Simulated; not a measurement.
AlN (P6_3mc), PBEsol, rigid bands run with an electronic-structure code: N_v = 5.84e19 cm⁻³ at 300 K and a hole conductivity mass of 0.412 mₑ along z (a = (3.11, 0.00, 0.00) Å; b = (-1.56, 2.70, 0.00) Å; c = (0.00, 0.00, 4.98) Å).

Task: For 1e17 holes per cm³ at 300 K, place the Fermi level, estimate the Seebeck coefficient of a parabolic band with constant τ, and give mobility and conductivity for τ = 50 fs.

Result: The level lies k_BT ln(N_v/p) = 0.165 eV above the valence-band maximum. S ≈ +(k_B/e)[ln(N_v/p) + 5/2] = 764 μV/K, against 769 μV/K from the full bands (mean over directions). μ = eτ/m = 213 cm²/(V·s) and σ = peμ = 3.42 S/cm. τ is assumed, not computed.

Band transport and this doping are assumed; polarons and phonon drag are left out. Spin-orbit coupling is left out; where it splits the top of the valence band, N_v and the p-type Seebeck coefficient come out somewhat high without it.
